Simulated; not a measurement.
Consider the energy of the reaction as written. Reaction: 2 cell C → cell A + cell B. A negative value means that the right-hand side lies lower.

Cell A: a slab of composition Si64O2 built on Si (diamond, Fd-3m) (100), with 49 atoms on that crystal's sites, 66 atoms, rectangular cell of 15.47 × 7.74 Å (119.7 Å²), symmetry Pm within 0.02 Å, 10.0 Å thick under 16 Å of vacuum, in-plane vectors held at the crystal's; planes from bottom to top: Si4 × 2 | Si8 × 6 | Si3 | Si5O2; foreign atoms: two times O bound to 2 Si at 1.61–1.70 Å; spin state with PBE: run without spin, k-point mesh 2×3×1.
```
CELL_PARAMETERS angstrom
     15.47147     0.00000     0.00000
      0.00000     7.73573     0.00000
      0.00000     0.00000    26.15200
ATOMIC_POSITIONS crystal
  Si 0.00278 0.09272 0.30011
  Si 0.11862 0.01885 0.35639
  Si 0.12616 0.24677 0.41770
  Si 0.00018 0.24252 0.46732
  Si 0.99983 0.99034 0.51815
  Si 0.12127 0.99514 0.57465
  Si 0.09948 0.26494 0.61984
  Si 0.97955 0.31559 0.67107
  Si 0.00168 0.37572 0.33125
  Si 0.13357 0.48841 0.36092
  Si 0.12658 0.75920 0.40562
  Si 0.00023 0.75625 0.45736
  Si 0.00143 0.50831 0.51000
  Si 0.12422 0.50331 0.56328
  Si 0.12904 0.73468 0.62403
  Si 0.99781 0.60297 0.64676
  Si 0.25000 0.13861 0.33025
  Si 0.38138 0.01885 0.35639
  Si 0.37384 0.24677 0.41770
  Si 0.25000 0.24819 0.46995
  Si 0.25000 0.99983 0.52305
  Si 0.37873 0.99514 0.57465
  Si 0.40052 0.26494 0.61984
  Si 0.25000 0.42926 0.67098
  Si 0.25000 0.42699 0.30365
  Si 0.36643 0.48841 0.36092
  Si 0.37342 0.75920 0.40562
  Si 0.25000 0.76630 0.46106
  Si 0.25000 0.51325 0.51262
  Si 0.37578 0.50331 0.56328
  Si 0.37096 0.73468 0.62403
  Si 0.25000 0.72144 0.68267
  Si 0.49722 0.09272 0.30011
  Si 0.61611 0.01974 0.35402
  Si 0.62367 0.24763 0.41499
  Si 0.49982 0.24252 0.46732
  Si 0.50017 0.99034 0.51815
  Si 0.62732 0.00075 0.56900
  Si 0.63346 0.26950 0.61375
  Si 0.52045 0.31559 0.67107
  Si 0.49832 0.37572 0.33125
  Si 0.63131 0.48947 0.35769
  Si 0.62343 0.75917 0.40235
  Si 0.49977 0.75625 0.45736
  Si 0.49857 0.50831 0.51000
  Si 0.62676 0.50532 0.55741
  Si 0.62652 0.74172 0.61813
  Si 0.50219 0.60297 0.64676
  Si 0.75000 0.13586 0.32926
  Si 0.88389 0.01974 0.35402
  Si 0.87633 0.24763 0.41499
  Si 0.75000 0.25102 0.46459
  Si 0.75000 0.99742 0.51485
  Si 0.87268 0.00075 0.56900
  Si 0.86654 0.26950 0.61375
  Si 0.75000 0.30702 0.67070
  Si 0.75000 0.42389 0.30250
  Si 0.86869 0.48947 0.35769
  Si 0.87657 0.75917 0.40235
  Si 0.75000 0.76764 0.45373
  Si 0.75000 0.51877 0.50563
  Si 0.87324 0.50532 0.55741
  Si 0.87348 0.74172 0.61813
  Si 0.75000 0.59264 0.64430
  O  0.16894 0.29851 0.66916
  O  0.33106 0.29851 0.66916
```

Cell B: a slab of composition Si64 built on Si (diamond, Fd-3m) (100), with 48 atoms on that crystal's sites, 64 atoms, rectangular cell of 15.47 × 7.74 Å (119.7 Å²), symmetry P2₁/m within 0.02 Å, 9.8 Å thick under 16 Å of vacuum, in-plane vectors held at the crystal's; planes from bottom to top: Si4 × 2 | Si8 × 6 | Si4 × 2; spin state with PBE: run without spin, k-point mesh 2×3×1.
```
CELL_PARAMETERS angstrom
     15.47147     0.00000     0.00000
      0.00000     7.73573     0.00000
      0.00000     0.00000    25.47176
ATOMIC_POSITIONS crystal
  Si 0.00000 0.13272 0.33758
  Si 0.13278 0.01559 0.36347
  Si 0.12517 0.24317 0.42619
  Si 0.00000 0.24749 0.47816
  Si 0.00000 0.99804 0.53145
  Si 0.12482 0.99366 0.58619
  Si 0.13242 0.26392 0.63199
  Si 0.00000 0.37798 0.66045
  Si 0.00000 0.42144 0.31060
  Si 0.11758 0.48608 0.36801
  Si 0.12518 0.75634 0.41381
  Si 0.00000 0.76466 0.46857
  Si 0.00000 0.51336 0.52146
  Si 0.12483 0.50683 0.57381
  Si 0.11722 0.73441 0.63653
  Si 0.00000 0.66029 0.69312
  Si 0.25000 0.08971 0.30688
  Si 0.36722 0.01559 0.36347
  Si 0.37483 0.24317 0.42619
  Si 0.25000 0.23664 0.47854
  Si 0.25000 0.98534 0.53143
  Si 0.37518 0.99366 0.58619
  Si 0.36758 0.26392 0.63199
  Si 0.25000 0.32856 0.68940
  Si 0.25000 0.37202 0.33955
  Si 0.38242 0.48608 0.36801
  Si 0.37482 0.75634 0.41381
  Si 0.25000 0.75196 0.46855
  Si 0.25000 0.50251 0.52184
  Si 0.37517 0.50683 0.57381
  Si 0.38278 0.73441 0.63653
  Si 0.25000 0.61728 0.66242
  Si 0.50000 0.13272 0.33758
  Si 0.63278 0.01559 0.36347
  Si 0.62517 0.24317 0.42619
  Si 0.50000 0.24749 0.47816
  Si 0.50000 0.99804 0.53145
  Si 0.62482 0.99366 0.58619
  Si 0.63242 0.26392 0.63199
  Si 0.50000 0.37798 0.66045
  Si 0.50000 0.42144 0.31060
  Si 0.61758 0.48608 0.36801
  Si 0.62518 0.75634 0.41381
  Si 0.50000 0.76466 0.46857
  Si 0.50000 0.51336 0.52146
  Si 0.62483 0.50683 0.57381
  Si 0.61722 0.73441 0.63653
  Si 0.50000 0.66029 0.69312
  Si 0.75000 0.08971 0.30688
  Si 0.86722 0.01559 0.36347
  Si 0.87483 0.24317 0.42619
  Si 0.75000 0.23664 0.47854
  Si 0.75000 0.98534 0.53143
  Si 0.87518 0.99366 0.58619
  Si 0.86758 0.26392 0.63199
  Si 0.75000 0.32856 0.68940
  Si 0.75000 0.37202 0.33955
  Si 0.88242 0.48608 0.36801
  Si 0.87482 0.75634 0.41381
  Si 0.75000 0.75196 0.46855
  Si 0.75000 0.50251 0.52184
  Si 0.87517 0.50683 0.57381
  Si 0.88278 0.73441 0.63653
  Si 0.75000 0.61728 0.66242
```

Cell C: a slab of composition Si64O built on Si (diamond, Fd-3m) (100), with 50 atoms on that crystal's sites, 65 atoms, rectangular cell of 15.47 × 7.74 Å (119.7 Å²), symmetry P1 within 0.02 Å, 9.9 Å thick under 16 Å of vacuum, in-plane vectors held at the crystal's; planes from bottom to top: Si4 × 2 | Si8 × 6 | Si8O; foreign atoms: O bound to 2 Si at 1.64–1.70 Å; spin state with PBE: run without spin, k-point mesh 2×3×1.
```yaml
crystal:
  lattice:
    - [15.47147, 0.00000, 0.00000]
    - [0.00000, 7.73573, 0.00000]
    - [0.00000, 0.00000, 25.66061]
  atoms:
    - { symbol: Si, position: [0.00366, 0.08472, 0.30761] }
    - { symbol: Si, position: [0.12524, 0.02016, 0.36127] }
    - { symbol: Si, position: [0.12484, 0.23927, 0.42452] }
    - { symbol: Si, position: [0.00030, 0.23824, 0.47593] }
    - { symbol: Si, position: [0.99901, 0.98650, 0.52835] }
    - { symbol: Si, position: [0.12206, 0.98298, 0.58398] }
    - { symbol: Si, position: [0.10842, 0.24966, 0.63060] }
    - { symbol: Si, position: [0.98980, 0.31415, 0.68408] }
    - { symbol: Si, position: [0.99799, 0.36550, 0.33926] }
    - { symbol: Si, position: [0.12481, 0.49277, 0.36979] }
    - { symbol: Si, position: [0.12518, 0.76454, 0.41337] }
    - { symbol: Si, position: [0.00001, 0.75248, 0.46724] }
    - { symbol: Si, position: [0.00168, 0.50208, 0.52063] }
    - { symbol: Si, position: [0.12542, 0.49292, 0.57399] }
    - { symbol: Si, position: [0.13460, 0.72453, 0.63552] }
    - { symbol: Si, position: [0.00288, 0.60023, 0.65872] }
    - { symbol: Si, position: [0.24720, 0.08614, 0.30818] }
    - { symbol: Si, position: [0.36653, 0.01651, 0.36157] }
    - { symbol: Si, position: [0.37328, 0.24817, 0.42283] }
    - { symbol: Si, position: [0.24918, 0.24463, 0.47630] }
    - { symbol: Si, position: [0.24865, 0.99724, 0.53027] }
    - { symbol: Si, position: [0.37594, 0.00328, 0.58271] }
    - { symbol: Si, position: [0.39192, 0.27485, 0.62716] }
    - { symbol: Si, position: [0.27195, 0.39992, 0.66652] }
    - { symbol: Si, position: [0.25184, 0.36672, 0.33932] }
    - { symbol: Si, position: [0.38097, 0.49381, 0.36585] }
    - { symbol: Si, position: [0.37348, 0.76079, 0.41275] }
    - { symbol: Si, position: [0.24947, 0.76088, 0.46845] }
    - { symbol: Si, position: [0.24968, 0.50903, 0.52069] }
    - { symbol: Si, position: [0.37722, 0.51471, 0.57006] }
    - { symbol: Si, position: [0.37116, 0.74427, 0.63259] }
    - { symbol: Si, position: [0.25676, 0.68583, 0.69267] }
    - { symbol: Si, position: [0.49682, 0.14344, 0.33748] }
    - { symbol: Si, position: [0.62596, 0.01424, 0.36261] }
    - { symbol: Si, position: [0.62481, 0.25374, 0.42215] }
    - { symbol: Si, position: [0.49976, 0.25259, 0.47388] }
    - { symbol: Si, position: [0.49932, 0.00118, 0.52673] }
    - { symbol: Si, position: [0.62443, 0.00959, 0.58078] }
    - { symbol: Si, position: [0.62370, 0.27566, 0.62859] }
    - { symbol: Si, position: [0.50605, 0.32831, 0.68706] }
    - { symbol: Si, position: [0.50092, 0.42915, 0.31230] }
    - { symbol: Si, position: [0.62587, 0.48828, 0.36351] }
    - { symbol: Si, position: [0.62514, 0.75454, 0.41117] }
    - { symbol: Si, position: [0.50030, 0.76652, 0.46515] }
    - { symbol: Si, position: [0.50050, 0.51745, 0.51773] }
    - { symbol: Si, position: [0.62471, 0.50998, 0.56999] }
    - { symbol: Si, position: [0.62611, 0.75027, 0.63081] }
    - { symbol: Si, position: [0.50045, 0.61392, 0.65783] }
    - { symbol: Si, position: [0.75483, 0.14350, 0.33701] }
    - { symbol: Si, position: [0.88436, 0.01413, 0.36120] }
    - { symbol: Si, position: [0.87611, 0.24589, 0.42268] }
    - { symbol: Si, position: [0.74986, 0.25011, 0.47382] }
    - { symbol: Si, position: [0.74928, 0.99898, 0.52654] }
    - { symbol: Si, position: [0.87335, 0.99868, 0.58134] }
    - { symbol: Si, position: [0.87049, 0.26455, 0.62877] }
    - { symbol: Si, position: [0.74690, 0.31659, 0.68174] }
    - { symbol: Si, position: [0.74935, 0.42928, 0.31049] }
    - { symbol: Si, position: [0.86822, 0.49116, 0.36522] }
    - { symbol: Si, position: [0.87573, 0.75711, 0.41228] }
    - { symbol: Si, position: [0.74952, 0.76304, 0.46558] }
    - { symbol: Si, position: [0.74979, 0.51340, 0.51851] }
    - { symbol: Si, position: [0.87439, 0.50021, 0.57055] }
    - { symbol: Si, position: [0.87688, 0.73880, 0.63065] }
    - { symbol: Si, position: [0.74999, 0.60204, 0.65653] }
    - { symbol: O, position: [0.19306, 0.25991, 0.67285] }
```

All numbers come from an electronic-structure code, plane waves with PAW, the program's default PAW set, cutoff 420 eV, 500 eV for r2SCAN. The structures are at rest with PBE, within the held lattices; other levels are single points on them. HSE06 runs on coarser k-point meshes, mended by the PBE difference between the two meshes. Neutral cells; Fermi-Dirac smearing of at most 0.05 eV in the solids, energies taken to zero width. The lattices are those relaxed with PBE or held as stated, so at other levels the solids can be strained, which adds to the spread. Larger cells are relaxed from a start prepared with the learned potential CHGNet, on a coarser mesh till forces fall under 0.03 eV/Å, which some starts already meet. A dispersion term (D3(BJ), or D4 for r2SCAN) was computed beside these levels and is taken off wherever the name lacks it. No zero-point or thermal terms. Cells are local rest points, mostly with their start's symmetry. No correction for cell size. The surface dimers buckle in different orders: on the bottom face the tilt alternates along the row in cells A and B but runs in pairs in cell C, and on the top face it alternates only in cell B. The reaction energy therefore includes this change of buckling and isn't the interaction of two O atoms alone. Cell A has symmetry Pm within 0.02 Å and got no random move, so less symmetric positions, which may lie lower, weren't tried. Cell B has symmetry P2₁/m within 0.02 Å and got no random move, so less symmetric positions, which may lie lower, weren't tried.

**Question.** Estimate the value that PBE returns for this input.

**Answer.** -0.31 eV, for 2 cell C → cell A + cell B.

**Question.** How does the value move with the functional?

**Answer.** 
```
Level   value (eV)  less PBE
------  ----------  --------
r2SCAN       -0.36     -0.05
HSE06        -0.55     -0.24
```

The levels shown span 0.24 eV, from HSE06 (-0.55) to PBE (-0.31).
